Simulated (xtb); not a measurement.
xtb 6.7.1, GFN2-xTB: Sr(fmdH)(nacnac)(NH3)2, 37 atoms. The geometry is a generated start, not checked to be a minimum at this level.

```yaml
method: GFN2-xTB
"--acc": 1 (default)
"--etemp (K)": 300 (default)
detailed input (--input): "none: ANC optimiser, Lindh (1995) Hessian, microcycle=20, maxdispl=1.0, hlow=0.01 (default)"
basis_functions: 88
valence_electrons: 86
```

The structure is relaxed from this start with --opt LEVEL for the levels crude, sloppy, loose, lax, normal, tight, vtight, extreme, once each. Up to the end of the extreme run atoms move by at most 0.21 Å along an axis.

Problem. What is the loosest level that ends within 1 meV of the extreme run, and how many cycles does it take?

Solution. normal: 10 cycles against 37, ending 0.42 meV above.

```
level    cycles  energy above the extreme run (meV)  gradient norm (eV/Å)
-------  ------  ----------------------------------  --------------------
crude         1                                 2.8                  0.16
sloppy        1                                 2.8                  0.16
loose         1                                 2.8                  0.16
lax           4                                 1.6                 0.088
normal       10                                0.42                 0.019
tight        14                                0.27                0.0084
vtight       36                          under 0.01                0.0017
extreme      37                                   —                0.0022
```
